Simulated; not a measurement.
Surface: Si(100) 2x1 dimer surface, one row of 4 dimers, 5 layers, bottom layer H-capped and fixed, every top atom capped by H; cell 7.7 x 15.3 Å; one H replaced by OH; about 5 Å thick over the host's atoms, 24 atoms held; the lower dihydride is canted and the layers over it are shifted sideways by a few tenths of an Å, alike in all states. Calculation: PBE-D3(BJ) (plane waves to 420 eV, PAW). Sampling: 2x1x1 k points. Some slab states were started with spin and the others were run without it. No spin-orbit coupling. No Hubbard U. A thicker slab, a larger cell or a denser mesh can move such energies by a tenth of an eV or more. Energies are static: no zero-point or thermal part. Each state was relaxed from one prepared geometry.

One WF6 a cell is brought to Si(100)-2x1:H with one OH. Relaxed result near the molecule:

| atom | x (Å) | y (Å) | z (Å) |
|---|---|---|---|
| H(60) | 1.116 | 8.257 | 9.001 |
| H(61) | 1.120 | 12.166 | 8.998 |
| H(62) | 4.610 | 12.134 | 9.012 |
| O(63) | 4.738 | 8.172 | 9.159 |
| H(64) | 4.406 | 8.825 | 9.799 |
| W(a0) | 1.670 | 10.263 | 11.967 |
| F(a1) | 0.261 | 10.253 | 10.756 |
| F(a2) | 3.091 | 10.274 | 13.163 |
| F(a3) | 0.475 | 10.406 | 13.377 |
| F(a4) | 2.900 | 10.111 | 10.552 |
| F(a5) | 1.772 | 12.111 | 11.825 |
| F(a6) | 1.598 | 8.410 | 12.059 |

Task: What is the adsorption energy against the free WF6 and the slab before, and how much of it is dispersion?

Result: -0.30 eV (negative: bound); the D3 term gives -0.26 eV of it. Its closest contacts to the rest of the cell: F(a4)...H(64) 2.12 Å, F(a1)...H(61) 2.74 Å, F(a1)...H(60) 2.79 Å.
